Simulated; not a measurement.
Start of a relaxation of (Ba,Sr)HfS3 alloy cell BaHf8Sr7S24 (GdFeO3-type perovskite start), prepared with a machine-learned potential:

```xyz
40
Lattice="-7.1168 0.0000 -6.8121 7.1154 0.0000 -6.8106 0.0000 -9.8306 0.0000" Properties=species:S:1:pos:R:3 pbc="T T T"
Sr     0.4828    -7.3730    -6.6663
Sr    -6.6439    -7.3730    -6.6527
Sr    -0.4888    -2.4577    -6.9597
Sr     6.6356    -2.4577    -6.9770
Ba     3.1519    -2.4577    -3.2821
Sr     3.0631    -2.4577   -10.0652
Sr    -3.0594    -7.3730   -10.3638
Sr    -3.0579    -7.3730    -3.5606
Hf    -0.0039     0.0086    -3.4039
Hf     0.0143     0.0096   -10.2126
Hf     3.5573     0.0166    -6.8399
Hf    -3.5604     0.0164    -6.7883
Hf     3.5573    -4.9319    -6.8399
Hf    -3.5604    -4.9317    -6.7883
Hf    -0.0039    -4.9239    -3.4039
Hf     0.0143    -4.9249   -10.2126
S     -0.1459    -7.3730    -9.6104
S     -0.1741    -7.3730    -2.7725
S      0.1058    -2.4577    -4.0089
S      0.1322    -2.4577   -10.8232
S      3.7258    -2.4577    -6.3298
S     -3.4028    -2.4577    -6.2207
S     -3.7517    -7.3730    -7.4302
S      3.3798    -7.3730    -7.4497
S      1.4099    -0.4086    -1.3084
S      1.4278    -0.4522    -8.1471
S     -1.4466    -9.3934   -12.2789
S     -1.4352    -9.3654    -5.4642
S      2.1213    -9.3740    -4.7528
S     -4.9800    -9.3836    -4.7247
S     -2.0726    -0.3577    -8.8186
S      4.9778    -0.4241    -8.9019
S     -2.0726    -4.5577    -8.8186
S      4.9778    -4.4912    -8.9019
S      2.1213    -5.3719    -4.7528
S     -4.9800    -5.3624    -4.7247
S     -1.4467    -5.3526   -12.2789
S     -1.4352    -5.3806    -5.4642
S      1.4099    -4.5067    -1.3084
S      1.4278    -4.4631    -8.1471
```

The numbers are results of PBE (plane waves to 420 eV, PAW), not measurements. Spin–orbit coupling is left out. Its k-point mesh 2×2×2, Fermi–Dirac width 0.01 eV.

Held fixed: nothing of the cell; free forces relaxed under 0.03 eV/Å.

Q: What does it relax into, and how much energy is released?

A: The energy falls by 0.067 eV, and the end has space group Pm, which the start had and the run cannot lower.

```xyz
40
Lattice="-7.1128 0.0000 -6.8002 7.1186 0.0000 -6.8063 0.0000 -9.8052 0.0000" Properties=species:S:1:pos:R:3 pbc="T T T"
Sr     0.5283    -7.3539    -6.6713
Sr    -6.5857    -7.3539    -6.6278
Sr    -0.5322    -2.4513    -6.9368
Sr     6.5849    -2.4513    -6.9961
Ba     3.1083    -2.4513    -3.2952
Sr     3.0186    -2.4513   -10.0347
Sr    -3.0157    -7.3539   -10.3416
Sr    -2.9963    -7.3539    -3.5598
Hf    -0.0069     0.0094    -3.3995
Hf     0.0087     0.0010   -10.2007
Hf     3.5573     0.0153    -6.8216
Hf    -3.5664     0.0087    -6.7777
Hf     3.5573    -4.9179    -6.8216
Hf    -3.5664    -4.9113    -6.7777
Hf    -0.0069    -4.9120    -3.3995
Hf     0.0087    -4.9036   -10.2007
S     -0.1048    -7.3539    -9.5973
S     -0.1106    -7.3539    -2.7448
S      0.0770    -2.4513    -4.0218
S      0.1036    -2.4513   -10.8633
S      3.6804    -2.4513    -6.3086
S     -3.4295    -2.4513    -6.1652
S     -3.7038    -7.3539    -7.4291
S      3.4139    -7.3539    -7.4811
S      1.4105    -0.4473    -1.3166
S      1.4129    -0.4799    -8.1382
S     -1.4325    -9.3365   -12.2636
S     -1.4155    -9.3109    -5.4564
S      2.1402    -9.3224    -4.7506
S     -4.9651    -9.3290    -4.7118
S     -2.0804    -0.4003    -8.8015
S      4.9776    -0.4528    -8.8898
S     -2.0804    -4.5023    -8.8015
S      4.9776    -4.4498    -8.8898
S      2.1402    -5.3854    -4.7506
S     -4.9651    -5.3787    -4.7118
S     -1.4325    -5.3713   -12.2636
S     -1.4155    -5.3968    -5.4564
S      1.4105    -4.4553    -1.3166
S      1.4129    -4.4227    -8.1382
```
